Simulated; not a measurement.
A 65-atom cell of H interstitial in Al3Ti (I4/mmm), charge 0, off equilibrium (a step of a relaxation). Level of theory: PBE, PAW (plane waves to 420 eV). 3×3×4 shifted k-points, no spin polarisation. The relaxation began from host sites. No random moves were made, so the site's symmetry is held. Other starts of this defect can end lower.

```
65
Lattice="7.692 7.692 0.000 -7.692 7.692 0.000 0.000 0.000 8.621" Properties=species:S:1:pos:R:3 pbc="T T T"
Ti     0.000     0.000    -0.056
Ti    -1.923     1.923     4.310
Ti     1.923     1.923     4.310
Ti     0.000     3.840    -0.003
Al     0.000     0.000     4.298
Al    -1.925     1.925     0.000
Al     0.000     1.924     2.153
Al     0.000     1.979     6.453
Al    -1.923     3.846     2.155
Al    -1.930     3.853     6.465
Al     1.925     1.925     0.000
Al     0.000     3.851     4.304
Al     1.923     3.846     2.155
Al     1.930     3.853     6.465
Al     0.000     5.770     2.154
Al     0.000     5.768     6.467
Ti    -3.846     3.846    -0.004
Ti    -5.769     5.769     4.310
Ti    -1.923     5.768     4.310
Ti    -3.852     7.692    -0.003
Al    -3.846     3.846     4.309
Al    -5.767     5.767     0.000
Al    -3.846     5.768     2.155
Al    -3.839     5.762     6.465
Al    -5.768     7.692     2.153
Al    -5.713     7.692     6.453
Al    -1.923     5.769     0.001
Al    -3.841     7.692     4.304
Al    -1.922     7.692     2.154
Al    -1.923     7.692     6.467
Al    -3.846     9.615     2.155
Al    -3.839     9.621     6.465
Ti     3.846     3.846    -0.004
Ti     1.923     5.768     4.310
Ti     5.769     5.769     4.310
Ti     3.852     7.692    -0.003
Al     3.846     3.846     4.309
Al     1.923     5.769     0.001
Al     3.846     5.768     2.155
Al     3.839     5.762     6.465
Al     1.922     7.692     2.154
Al     1.923     7.692     6.467
Al     5.767     5.767     0.000
Al     3.841     7.692     4.304
Al     5.768     7.692     2.153
Al     5.713     7.692     6.453
Al     3.846     9.615     2.155
Al     3.839     9.621     6.465
Ti     0.000     7.692    -0.002
Ti    -1.923     9.615     4.310
Ti     1.923     9.615     4.310
Ti     0.000    11.543    -0.003
Al     0.000     7.692     4.309
Al    -1.923     9.614     0.001
Al     0.000     9.614     2.154
Al     0.000     9.615     6.467
Al    -1.923    11.537     2.155
Al    -1.930    11.531     6.465
Al     1.923     9.614     0.001
Al     0.000    11.533     4.304
Al     1.923    11.537     2.155
Al     1.930    11.531     6.465
Al     0.000    13.460     2.153
Al     0.000    13.405     6.453
H      0.000     0.000     6.441
```

Problem. Which atoms (counted from 1) feel the largest forces, and how much energy is released by the end of this relaxation?

Solution. 
```json
[
 {"atom": "H65", "Fx": "0.00", "Fy": "0.00", "Fz": "1.52", "size (eV/Å)": "1.52"},
 {"atom": "Al5", "Fx": "0.00", "Fy": "0.00", "Fz": "-0.36", "size (eV/Å)": "0.36"},
 {"atom": "Ti1", "Fx": "0.00", "Fy": "0.00", "Fz": "-0.35", "size (eV/Å)": "0.35"}
]
```
Relaxation lowers the energy by 0.34 eV.
